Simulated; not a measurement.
Take a 15-atom supercell of BaTiO$_{3}$ in the cubic perovskite structure (space group Pm-3m, No. 221; a = 3.9702 Å) at its relaxed geometry as the base.

Level of theory: PBEsol, scalar-relativistic without spin-orbit coupling, earlier PAW set.

One neutral defect a cell, atoms relaxed at fixed cell.

One change was made to it. Results:

```csv
quantity,base,after
largest displacement of a host atom from its site in the perfect cell,–,0.12 Å
pressure,0.0 GPa,-2.9 GPa
```

**Question.** Name the change that was made.
(A) Ti interstitial (started 1.72 Å from the nearest host atom)
(B) Ba vacancy
(C) Ti vacancy, symmetric start
(D) Ti on a O site (antisite), symmetric start
(E) O on a Ba site (antisite), symmetric start

**Answer.** B, Ba vacancy. For comparison, the pressure in the other runs: Ti vacancy, symmetric start gives 6.5 GPa; Ti interstitial (started 1.72 Å from the nearest host atom) gives 14.5 GPa; Ti on a O site (antisite), symmetric start gives 11.9 GPa; O on a Ba site (antisite), symmetric start gives -4.5 GPa.

The magnetic state is the one reached from the starting moments; the real material's order can differ, and small cells can't hold many antiferromagnetic ones. The cell is small, so the values are those of an ordered compound at a high defect concentration; dilute-limit values will differ. The mesh was chosen for an insulator and is coarse for the gapless case. Defects with a symmetric start kept the site's symmetry and may sit on a saddle; the others started slightly shaken. No Hubbard U is applied, and correlation can decide whether such a compound is a metal. Spin-polarised in the final run: Ba vacancy, Ti vacancy, Ti interstitial (started 1.72 Å from the nearest host atom), Ti on a O site (antisite) and O on a Ba site (antisite); the other runs are not. Many cubic perovskites are stable only at high temperature; tilts and polar distortions were not tested. This is not the structure that BaTiO3 has at room temperature and ambient pressure.
